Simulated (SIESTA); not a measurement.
# Several settings converged on NaI (Fm-3m, 2 atoms in the cell)

```
CELL_PARAMETERS angstrom
      0.00000     3.24471     3.24471
      3.24471     0.00000     3.24471
      3.24471     3.24471     0.00000
ATOMIC_POSITIONS crystal
  Na 0.00000 0.00000 0.00000
  I  0.50000 0.50000 0.50000
```

Base method: LDA PW92, numerical atomic orbitals DZP, PseudoDojo LDA standard norm-conserving potentials (rewritten from UPF to PSML) (SIESTA).

Base settings: XC.functional = LDA; XC.authors = PW92; potentials = PseudoDojo LDA standard; PAO.BasisSize = DZP; PAO.EnergyShift = 0.005 Ry; MeshCutoff = 350 Ry; kgrid.MonkhorstPack = 7 7 7; OccupationFunction = FD; ElectronicTemperature = 0.01 eV; MaxSCFIterations = 150.

Core times come from one kind of shared machine, to one figure; runs under 30 s give none.

**The force threshold of a relaxation**

On NaI (I4mm, 2 atoms in the cell): one atom moved by 0.15 angstrom.

In this ladder: MD.TypeOfRun = FIRE; MD.Steps = 40.

The mesh stays at the base's, so the ladder's end is converged at best in this setting alone.

Only quantities that move along the ladder and can be compared are tabulated.

| MD.MaxForceTol | free energy less the last step's (meV/atom) | largest force left (eV/Å) | relaxation steps | core time / last (rough) |
|---|---|---|---|---|
| 0.2 eV/Ang | 5.16 | 0.1438 | 1 | – |
| 0.1 eV/Ang | 2.45 | 0.0960 | 5 | 0.4 |
| 0.05 eV/Ang | 0.62 | 0.0476 | 7 | 0.5 |
| 0.03 eV/Ang | 0.12 | 0.0209 | 8 | 0.4 |
| 0.02 eV/Ang | 0.03 | 0.0098 | 9 | 0.6 |
| 0.01 eV/Ang | 0.03 | 0.0098 | 9 | 0.6 |
| 0.005 eV/Ang | 0.01 | 0.0048 | 17 | 0.7 |
| 0.002 eV/Ang | 0.00 | 0.0009 | 20 | 1.0 |
| 0.001 eV/Ang | 0.00 | 0.0009 | 20 | 1 |

Coarsest MD.MaxForceTol that holds the largest force left within 0.01 eV/Å of the last step, with all finer ones: 0.02 eV/Ang; the step before is off by 0.020 eV/Å.

Coarsest MD.MaxForceTol that holds the free energy within 0.5 meV/atom of the last step, with all finer ones: 0.03 eV/Ang, at about 0.4 of the last step's time; the step before is off by 0.62 meV/atom.

**The size of the supercell around a displaced atom**

On NaI (Fm-3m, 4 atoms in the cell), and larger cells.

Steps: 2 x 1 x 1 supercell, one I atom moved by 0.02 angstrom along z; 2 x 2 x 1 supercell, one I atom moved by 0.02 angstrom along z; and so on, with the mesh thinned in proportion.

Only quantities that move along the ladder and can be compared are tabulated.

| atoms | largest change of a force by the displacement (eV/Å) | core time / last (rough) |
|---|---|---|
| 4 | 0.0237 | – |
| 8 | 0.0285 | 0.3 |
| 16 | 0.0282 | 0.5 |
| 24 | 0.0287 | 0.6 |
| 36 | 0.0296 | 1 |

Smallest size that holds the largest change of a force by the displacement within 0.005 eV/Å of the last step, with all finer ones: 8, at about 0.3 of the last step's time; the step before is off by 0.0060 eV/Å.

On the base run: the starting cell has typed, rounded lattice constants, without a prior relaxation at this level. Its lattice was rescaled by up to half a per cent. Values carry the incompleteness of an atom-centred basis.
